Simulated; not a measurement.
System: Se vacancy in monolayer 1H MoSe2 (neutral cell). These are PBE, PAW (plane waves to 420 eV) values and carry that method's errors.

Cell of 48 host sites held at the relaxed PBE lattice; the Γ point alone; Fermi-Dirac width 0.01 eV, spin-restricted; finite-size errors left in. Static, classical nuclei. The charge state is imposed; whether it is stable for some Fermi level was not computed. Forms of the defect that were not tried may lie lower.

Barriers: single points on a 2×2×1 k-point mesh through Γ at the bands' geometries.

The step: one Se atom jumps into the vacancy from a nearby Se site. Atoms about the jump, Cartesian Å from the middle of the jump, before and after:

| atom | x0 | y0 | z0 | x1 | y1 | z1 |
|---|---|---|---|---|---|---|
| Se1 | 1.55 | 0.00 | 0.00 | -1.55 | 0.00 | 0.00 |
| Mo2 | -0.08 | 0.92 | -1.72 | 0.08 | 0.92 | -1.71 |
| Se3 | -0.05 | -2.79 | 0.00 | 0.06 | -2.79 | 0.00 |
| Mo4 | 1.62 | -1.90 | -1.67 | 1.67 | -1.83 | -1.72 |
| Mo5 | -1.66 | -1.83 | -1.71 | -1.62 | -1.90 | -1.67 |
| Se6 | -0.05 | 2.79 | 0.00 | 0.05 | 2.79 | 0.00 |

Problem. Predict the transition state.

Solution. 
```csv
atom,x,y,z
Se1,0.01,-0.33,0.24
Mo2,0.01,0.93,-1.79
Se3,0.00,-3.06,0.05
Mo4,1.53,-1.84,-1.61
Mo5,-1.53,-1.84,-1.61
Se6,0.00,2.83,-0.06
```
It lies 2.01 eV above the start and 2.01 eV above the end. The saddle point's order was not checked, and it lies on a symmetry element of the cell, where a band can be held.
